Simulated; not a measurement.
**Several settings converged on LiAg (Pm-3m, 2 atoms in the cell)**

```yaml
crystal:
  lattice:
    - [3.10713, 0.00000, 0.00000]
    - [0.00000, 3.10713, 0.00000]
    - [0.00000, 0.00000, 3.10713]
  atoms:
    - { symbol: Li, position: [0.50000, 0.50000, 0.50000] }
    - { symbol: Ag, position: [0.00000, 0.00000, 0.00000] }
```

Base method: LDA (PW92), default PAW files made with PBE (plane waves).

Base settings: basis.ecutwfc = 420 eV; kpoints.mp_grid.grid = 11 11 11; hamiltonian.xc = lda; hamiltonian.pseudopotentials = {kind: paw} (the program's default PAW files); scf.occupations.method = fermi_dirac; scf.occupations.width = 0.1 eV.

Core times come from one kind of shared machine, to one figure; runs under 30 s give none.

**Zone-centre phonons against the cutoff**

In this ladder: phonons.method = dfpt.

The mesh stays at the base's, so the ladder's end is converged at best in this setting alone.

Frequencies are those of the unrelaxed cell, without the LO-TO term of polar crystals.

Only quantities that move along the ladder and can be compared are tabulated.

```csv
basis.ecutwfc,highest zone-centre frequency (cm⁻¹)
210 eV,338.6
250 eV,336.4
295 eV,327.3
355 eV,326.5
420 eV,326.6
505 eV,326.5
630 eV,326.5
```

Coarsest basis.ecutwfc that holds the highest zone-centre frequency within 1 cm⁻¹ of the last step, with all finer ones: 295 eV; the step before is off by 9.9 cm⁻¹.

**The force threshold of a relaxation**

On LiAg (P4mm, 2 atoms in the cell): one atom moved by 0.15 angstrom.

In this ladder: relax = atoms.

The mesh stays at the base's, so the ladder's end is converged at best in this setting alone.

Only quantities that move along the ladder and can be compared are tabulated.

| relax.f_tol | largest force left (eV/Å) | relaxation steps |
|---|---|---|
| 0.2 eV/Å | 0.0184 | 2 |
| 0.1 eV/Å | 0.0184 | 2 |
| 0.05 eV/Å | 0.0183 | 3 |
| 0.03 eV/Å | 0.0183 | 3 |
| 0.02 eV/Å | 0.0183 | 3 |
| 0.01 eV/Å | 0.0003 | 4 |
| 0.005 eV/Å | 0.0003 | 4 |
| 0.002 eV/Å | 0.0003 | 5 |
| 0.001 eV/Å | 0.0003 | 5 |

Coarsest relax.f_tol that holds the largest force left within 0.01 eV/Å of the last step, with all finer ones: 0.01 eV/Å; the step before is off by 0.018 eV/Å.

**The q mesh of the phonons**

In this ladder: kpoints.mp_grid.grid = 12 12 12; phonons.method = dfpt.

Only quantities that move along the ladder and can be compared are tabulated.

Thermal sums run over frequencies interpolated from this q mesh.

| phonons.qmesh | zero-point energy (meV/atom) | vibrational free energy at 300 K (meV/atom) | core time / last (rough) |
|---|---|---|---|
| 1 1 1 | 36.45 | -20.37 | – |
| 2 2 2 | 37.72 | -21.51 | 0.2 |
| 3 3 3 | 37.68 | -22.93 | 0.4 |
| 4 4 4 | 37.64 | -23.21 | 1 |

Coarsest phonons.qmesh that holds the vibrational free energy at 300 K within 1 meV/atom of the last step, with all finer ones: 3 3 3, at about 0.4 of the last step's time; the step before is off by 1.7 meV/atom.

Coarsest phonons.qmesh that holds the zero-point energy within 0.2 meV/atom of the last step, with all finer ones: 2 2 2, at about 0.2 of the last step's time; the step before is off by 1.2 meV/atom.

On the base run: the starting cell comes from a database of computed structures (which also holds hypothetical and non-ambient phases and stackings), without a prior relaxation at this level. Its lattice was rescaled by up to half a per cent.

Keys are those of the program.
